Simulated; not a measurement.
The reference is TiS2 in the CdI2 type structure (space group P-3m1, No. 164; layered, stacked along the Cartesian z axis).

```cif
data_S2Ti
_chemical_formula_sum 'Ti1 S2'
_space_group_name_H-M_alt 'P 1'
_space_group_IT_number 1
_cell_length_a 3.36059
_cell_length_b 3.36059
_cell_length_c 5.52244
_cell_angle_alpha 90.000
_cell_angle_beta 90.000
_cell_angle_gamma 120.000
loop_
_space_group_symop_operation_xyz
  'x, y, z'
loop_
_atom_site_label
_atom_site_type_symbol
_atom_site_fract_x
_atom_site_fract_y
_atom_site_fract_z
_atom_site_occupancy
Ti1 Ti 0.00000 0.00000 0.00000 1
S1 S 0.33333 0.66667 0.25857 1
S2 S 0.66667 0.33333 0.74143 1
```

The values are results of plane-wave PAW DFT at the PBE-D3(BJ) level (unnamed code 420 eV), no spin-orbit coupling, not measurements.

Before the change:

The shortest interatomic distance is 2.409 Å.

Modification: the layers are restacked (two layers a cell, second turned by 180° and shifted by a/√3 one way, start P6_3mc; a/√3 is a third of the long diagonal of a hexagonal layer's cell, and shifts in brackets are in units of the in-plane vectors) and relaxed.

Starting cell:

```
CELL_PARAMETERS angstrom
     -1.68029    -2.91036     0.00000
     -1.68029     2.91036     0.00000
      0.00000     0.00000   -11.04489
ATOMIC_POSITIONS crystal
  S  0.66667 0.33333 0.00000
  Ti 0.00000 0.00000 0.87072
  S  0.33333 0.66667 0.74143
  S  0.66667 0.33333 0.50000
  Ti 0.33333 0.66667 0.37072
  S  0.00000 0.00000 0.24143
```

Estimate the effect on the energy relative to the base and shortest interatomic distance.

The energy goes up by 0.01 eV/atom (to 0.01 eV only: unlike meshes or grids); the shortest interatomic distance decreases by 0.002 Å, from 2.409 Å to 2.407 Å.

Stability against distortions was not tested. All final runs are without spin polarisation.
